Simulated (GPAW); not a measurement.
GPAW run on BaF2 (Fm-3m, 3 atoms in the cell): self-consistent single point.

Method: PBE, GPAW PAW datasets PBE (gpaw-data 1.0.1) (plane waves; GPAW 25.7.0).

```xyz
3
Lattice="0.0000 3.0929 3.0929 3.0929 0.0000 3.0929 3.0929 3.0929 0.0000" Properties=species:S:1:pos:R:3 pbc="T T T"
Ba     0.0000     0.0000     0.0000
F      1.5465     1.5465     1.5465
F      4.6394     4.6394     4.6394
```

Reference input (self-consistent single point, DFT PBE, plane waves, GPAW PAW datasets PBE (gpaw-data 1.0.1)): mode = pw; ecut = 900 eV; xc = PBE; kpts = 9 9 9; mesh shift (steps) = 0 0 0; occupations.name = fermi-dirac; occupations.width = 0.05 eV; nbands = -8; convergence.bands = -6; symmetry.symmorphic = false; symmetry.tolerance = 0.0005; maxiter = 120. This run's input differs from it in these lines:

```diff
@@ -13,3 +13,3 @@
 
-calc = GPAW(mode={'name': 'pw', 'ecut': 900},
+calc = GPAW(mode={'name': 'pw', 'ecut': 1800},
             xc='PBE',
```

Log, with long lists cut:

```
     iter     time        total  log10-change:
                         energy   eigst   dens
iter:   1 --:--:--   -18.124356   +2.17
iter:   2 --:--:--   -17.879126   +0.48  -1.14
iter:   3 --:--:--   -17.209913   -0.08  -1.19
iter:   4 --:--:--   -17.217419   -0.80  -1.41
iter:   5 --:--:--   -17.238402   -1.46  -1.53
iter:   6 --:--:--   -17.274490   -1.93  -2.24
iter:   7 --:--:--   -17.235022   -2.11  -1.95
iter:   8 --:--:--   -17.225978   -2.13  -2.31
iter:   9 --:--:--   -17.227338c  -3.80  -2.94
iter:  10 --:--:--   -17.226010c  -3.36  -2.72
iter:  11 --:--:--   -17.225903c  -4.01  -3.20
iter:  12 --:--:--   -17.225905c  -5.57  -4.33c
iter:  13 --:--:--   -17.225905c  -7.07  -4.30c
iter:  14 --:--:--   -17.225905c  -8.12c -4.24c
Converged after 14 iterations.

Dipole moment: (-0.000000, -0.000000, -0.000000) |e|*Ang

Energy contributions relative to reference atoms: (reference = -226706.004082)

Kinetic:        +21.060628
Potential:      -19.537316
External:        +0.000000
XC:             -18.590198
Entropy (-ST):   -0.000000
Local:           -0.159019
SIC:             +0.000000
--------------------------
Free energy:    -17.225905
Extrapolated:   -17.225905

Showing only first 2 kpts
 Kpt  Band  Eigenvalues  Occupancy
  0    10      1.81542    2.00000
  0    11      1.81542    2.00000
  0    12      8.71680    0.00000
  0    13     11.13331    0.00000

  1    10      1.83392    2.00000
  1    11      1.83392    2.00000
  1    12      9.09247    0.00000
  1    13     10.98645    0.00000

Fermi level: 3.87844

Gap: 6.812 eV
Transition (v -> c):
   [... lines left out ...]
Direct gap: 6.901 eV
Transition at: (s=0, k=0, n=11, [0.00, 0.00, 0.00])
Energy (eV): -17.225905

Forces in eV/Ang:
  0 Ba    0.00000    0.00000   -0.00000
  1 F    -0.00000    0.00000   -0.00000
  2 F     0.00000    0.00000    0.00000

Stress tensor:
    -0.015835     0.000000     0.000000
     0.000000    -0.015835    -0.000000
     0.000000    -0.000000    -0.015835
Stress (GPa, Voigt): [-2.5371 -2.5371 -2.5371 -0.      0.      0.    ]
```

The run converged in 14 iterations. GPAW prints stress with tension positive. Against the reference run the free energy drops by 37.7 meV/atom and the gap on the mesh moves little (6.810 to 6.812 eV).

The starting cell comes from a database of computed structures (which also holds hypothetical and non-ambient phases and stackings), without a prior relaxation at this level. Its lattice was rescaled by a random factor within 2.5 % of one.

Cost on one core of a shared machine: roughly 90 s.
